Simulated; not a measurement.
bcc Mo (1 1 0) on silicon (0 0 1), 2 N added to 5 surface sites at each interface (film strained to the substrate, started from cuts of the bulks and a machine-learned relaxation; slabs Si60 and Mo50N4, which can lie off the formulas)

A periodic stack without vacuum, bcc Mo (1 1 0) on silicon (0 0 1), 2 N added to 5 surface sites at each interface (film strained to the substrate, started from cuts of the bulks and a machine-learned relaxation; slabs Si60 and Mo50N4, which can lie off the formulas): substrate slab Si60, film Mo50N4, surface cells [[0, -1], [5, 1]] and [[3, 1], [8, 6]], film strained by +1.2 and +4.6 %, outermost planes Si/Si and Mo/Mo as cut, which need not be the usual terminations and can put a slab off its formula.

The start was prepared with a machine-learned potential, and the result is one local minimum, with the in-plane cell held and forces under 0.04 eV/Å; the film can end far from its bulk form.

Level of theory: PBE (plane waves to 420 eV, PAW). No spin–orbit coupling; the runs are not spin-polarised; PBE gaps are too small against experiment. Its k-point mesh 6×2×1, Fermi–Dirac width 0.05 eV.

| Quantity | Result |
|---|---|
| interface area | 74.8 Å² |
| period | 27.15 Å |
| heights between the nearest atoms of the two slabs at the two interfaces | 1.27 and 0.81 Å |
| Mo–Si contacts across the interfaces within 1.22 times the sum of covalent radii | 39, mean 2.69 Å |
| N–Si contacts across the interfaces within 1.22 times the sum of covalent radii | 1, mean 1.81 Å |
| hole barrier (PBE) | 0.25 eV |
| electron barrier (PBE) | 0.35 eV |

```
Mo25N2Si30
1.0
    5.46960     0.00003    -0.08480
    8.20399    13.67508    -0.12986
   -0.70204     0.68796    27.16214
Si Mo N
60 50 4
Direct
  0.06536   0.98316   0.05032
  0.25646   0.19505   0.04544
  0.47269   0.38494   0.05074
  0.63527   0.59577   0.06082
  0.82755   0.79282   0.05071
  0.15286   0.08734   0.00167
  0.62282   0.22684   0.01563
  0.47579   0.51488   0.00765
  0.61579   0.71403   0.00670
  0.04972   0.86050   0.00417
  0.58336   0.99197   0.15277
  0.79487   0.18727   0.14932
  0.99339   0.38741   0.15511
  0.17584   0.58646   0.15386
  0.37359   0.79095   0.15333
  0.67156   0.09108   0.09802
  0.88930   0.29281   0.10208
  0.07771   0.48545   0.10244
  0.23852   0.69544   0.10565
  0.46970   0.89321   0.10411
  0.11144   0.98488   0.25386
  0.31931   0.18329   0.25293
  0.51679   0.38229   0.25293
  0.70417   0.58354   0.25504
  0.90805   0.78364   0.25313
  0.19709   0.08734   0.20290
  0.41527   0.28253   0.20218
  0.59606   0.48669   0.20337
  0.78763   0.68511   0.20380
  0.99351   0.88844   0.20390
  0.63798   0.97930   0.35519
  0.84376   0.18223   0.35235
  0.04511   0.37684   0.35573
  0.23365   0.57546   0.35352
  0.43567   0.78011   0.35453
  0.72850   0.08146   0.30467
  0.93365   0.28264   0.30265
  0.12650   0.47790   0.30311
  0.31680   0.68178   0.30513
  0.52484   0.88171   0.30403
  0.13844   0.98646   0.45456
  0.42326   0.16238   0.45498
  0.56028   0.37711   0.45762
  0.74813   0.57172   0.45712
  0.98274   0.76478   0.45110
  0.24649   0.08168   0.40463
  0.47201   0.27446   0.40489
  0.64719   0.47522   0.40428
  0.84669   0.67075   0.40405
  0.05325   0.87816   0.40580
  0.83818   0.91727   0.53961
  0.32838   0.26275   0.52376
  0.69585   0.47680   0.53914
  0.02900   0.60499   0.54022
  0.51263   0.77082   0.54181
  0.80678   0.07319   0.51677
  0.85250   0.28526   0.52919
  0.14635   0.44637   0.50802
  0.34408   0.66304   0.51277
  0.57189   0.87310   0.49148
  0.61081   0.39989   0.60987
  0.02141   0.48709   0.60727
  0.80695   0.68674   0.61737
  0.40460   0.59517   0.60956
  0.56906   0.88769   0.60953
  0.18703   0.78616   0.60892
  0.95758   0.98053   0.61128
  0.75942   0.18959   0.58853
  0.41891   0.09723   0.60738
  0.14401   0.28204   0.61031
  0.00693   0.23367   0.69113
  0.41551   0.33100   0.68989
  0.22576   0.53395   0.69122
  0.81360   0.43471   0.69081
  0.01266   0.73663   0.69152
  0.61940   0.63335   0.69061
  0.40197   0.83528   0.69008
  0.19938   0.03796   0.68793
  0.80732   0.93360   0.69155
  0.59914   0.13248   0.68969
  0.42861   0.07953   0.77190
  0.83059   0.17914   0.77158
  0.63627   0.37794   0.77100
  0.22643   0.27855   0.77171
  0.43991   0.58017   0.77049
  0.04425   0.47865   0.76913
  0.83810   0.68135   0.77041
  0.62049   0.88355   0.77061
  0.23412   0.78131   0.77143
  0.02782   0.98112   0.77187
  0.85178   0.92508   0.85280
  0.24625   0.02531   0.85404
  0.05563   0.22403   0.85279
  0.64445   0.12346   0.85213
  0.85660   0.42545   0.84976
  0.45025   0.32510   0.85203
  0.26684   0.52522   0.84945
  0.05164   0.73024   0.84963
  0.67820   0.62654   0.84987
  0.45708   0.82695   0.85204
  0.29367   0.77145   0.92824
  0.69060   0.86634   0.93417
  0.48250   0.06250   0.93176
  0.07941   0.97140   0.93484
  0.26267   0.24283   0.94737
  0.82293   0.18041   0.92854
  0.71210   0.37692   0.93131
  0.47168   0.57992   0.92335
  0.09204   0.46409   0.92988
  0.89939   0.66991   0.92875
  0.41103   0.32849   0.61474
  0.17481   0.04498   0.60912
  0.44517   0.32322   0.92745
  0.78922   0.46971   0.97179
```
